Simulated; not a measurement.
# CoPdO2, response to strain

Base system: CoPdO₂ (space group R-3m, No. 166; not spin-polarised; relaxed with 0.1 eV smearing).

```xyz
4
Lattice="1.4312 0.8263 5.9510 -1.4312 0.8263 5.9510 0.0000 -1.6526 5.9510" Properties=species:S:1:pos:R:3 pbc="T T T"
Pd     0.0000     0.0000     0.0000
Co     0.0000     0.0000     8.9265
O      0.0000     0.0000     2.0150
O      0.0000     0.0000    15.8381
```

Cartesian axes are those of the cell as printed.

Strains are applied to the cell and any free atomic positions relax; under biaxial strain the out-of-plane vector relaxes too; under stress the whole cell relaxes.

Computed with PBE (PAW, no spin-orbit coupling).

Notes on the quantities. energy relative to the base: free energy F; pressure: mean of the normal stresses, compression positive.

| case | energy relative to the base | pressure | shortest interatomic distance | space group |
|---|---|---|---|---|
| base | 0 meV/atom | 0.0 GPa | 1.911 Å | R-3m (No. 166) |
| biaxial strain +2.11 %, plane normal [001], relaxed out of plane | +9.7 meV/atom | -4.5 GPa | 1.929 Å | R-3m (No. 166) |
| biaxial strain +2.90 %, plane normal [001], relaxed out of plane | +18 meV/atom | -5.9 GPa | 1.936 Å | R-3m (No. 166) |
| isotropic strain −0.46 % | +1.3 meV/atom | 2.9 GPa | 1.904 Å | R-3m (No. 166) |
| isotropic strain +1.40 % | +11 meV/atom | -7.7 GPa | 1.935 Å | R-3m (No. 166) |
| uniaxial strain ε_yy = −5.82 % | +37 meV/atom | 12.7 GPa | 1.864 Å | C2/m (No. 12) |
| tensor shear ε_yz = −0.58 % | +0.3 meV/atom | 0.0 GPa | 1.909 Å | C2/m (No. 12) |
| tensor shear ε_yz = +1.38 % | +1.5 meV/atom | 0.0 GPa | 1.909 Å | C2/m (No. 12) |
| uniaxial stress, 8 GPa tension along x | +9.6 meV/atom | – | 1.903 Å | C2/m (No. 12) |

Beyond what the load breaks, stability against distortions was not tested. Starting moments died away, wholly or in part, for the base; another magnetic solution may exist. No Hubbard U is applied and the magnetic state is the run's own (CoPdO2 not spin-polarised; CoPdO2 non-magnetic); small cells can't hold the antiferromagnetic order that many such compounds have, so gaps and moments can be off. The final runs are not spin-polarised. An odd electron count without spin: CoPdO2.
